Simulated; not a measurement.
Step by step: energy of configuration A over configuration B

This concerns the energy of configuration A over configuration B. The value is E(A) − E(B).

A: a supercell of 64 sites of Al (fcc, Fm-3m) with one empty Al site amid 11 Al and the Co; Co on an Al site (11 Al at 2.62–2.81 Å); the closest two of these centres are 3.0 Å apart; spin state with PBE: no moments.

B: a supercell of 64 sites of Al (fcc, Fm-3m) with one empty Al site amid 12 Al; Co on an Al site (12 Al at 2.66–2.90 Å); the closest two of these centres are 3.9 Å apart; spin state with PBE: no moments.

Setting: static, neutral cells (PAW) whose structures rest at the PBE level. The program runs with its default PAW set. Other levels take these structures. The lattices are those relaxed with PBE, so at other levels the solids can be strained, which adds to the spread. Larger cells are relaxed from a start prepared with the learned potential CHGNet, on a coarser mesh till forces fall under 0.03 eV/Å, which some starts already meet. A dispersion term (D3(BJ), or D4 for r2SCAN) was computed beside these levels and is taken off wherever the name lacks it. Space groups of crystals are read within 0.01 Å. Cell A has symmetry Imm2 within 0.02 Å and got no random move, so less symmetric positions, which may lie lower, weren't tried. Cell B has symmetry I4mm within 0.02 Å and got no random move, so less symmetric positions, which may lie lower, weren't tried.

Total energies of the cells in eV, at zero smearing width. They compare only within one column; the weights balance every element.

```json
[
 {"cell": "A: Al:Co_Al + V_Al", "atoms": "63", "weight": "+1", "PBE": "-38451.45802", "PBE+D3(BJ)": "-38472.24316"},
 {"cell": "B: Al:Co_Al + V_Al", "atoms": "63", "weight": "−1", "PBE": "-38451.49401", "PBE+D3(BJ)": "-38472.27837"}
]
```

PBE: (-38451.45802) − (-38451.49401) = 0.036 eV.

PBE+D3(BJ): (-38472.24316) − (-38472.27837) = 0.035 eV.
